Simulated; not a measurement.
Zincblende CdSe stretched along z (space group I-4m2), r2SCAN with spin-orbit coupling, rigid bands run with an electronic-structure code. Condition of this run: uniaxial stress zz = -2 GPa (compression positive) (the target of the relaxation). Band gap 0.77 eV, N_c = 7.17e17 cm⁻³ and N_v = 7.40e18 cm⁻³ at 300 K, conductivity masses along z (a = (0.00, 2.98, 3.27) Å; b = (2.98, 0.00, 3.27) Å; c = (2.98, 2.98, 0.00) Å) of 0.107 mₑ (electrons) and 0.922 mₑ (holes). Take k_BT = 0.02585 eV.

### Question
What thermal injection velocity √(2k_BT/πm) limits a ballistic channel along the direction named?

### Answer
1.64e7 cm/s for electrons and 5.60e6 cm/s for holes, a ratio of √(m_h/m_e) = 2.94, for dilute carriers.

### Question
Find the intrinsic carrier density and the intrinsic Fermi level.

### Answer
n_i = √(N_c N_v) exp(−E_g/2k_BT) = 2.30e18 × exp(−14.89) = 7.8e11 cm⁻³. The level lies (k_BT/2) ln(N_v/N_c) = 30 meV from mid-gap (positive towards the conduction band). Each 0.1 eV added to the gap lowers n_i by a factor of 6.9.

### Question
A film of it is 8 nm thick, with its normal along the direction named. Estimate the confinement energies in an infinite well.

### Answer
ħ²π²/(2m t²) = 0.376 eV·nm²/(m/mₑ × t²) gives 54.9 meV for electrons and 6.37 meV for holes, so the gap would widen to about 0.83 eV. Finite barriers and nonparabolic bands lower this, and with several valleys or bands the heaviest mass along the normal sets the lowest level, not this average.

Rigid bands with the computed gap, which r2SCAN makes too small for CdSe, so the real intrinsic density is orders of magnitude lower; masses take one relaxation time for all states.
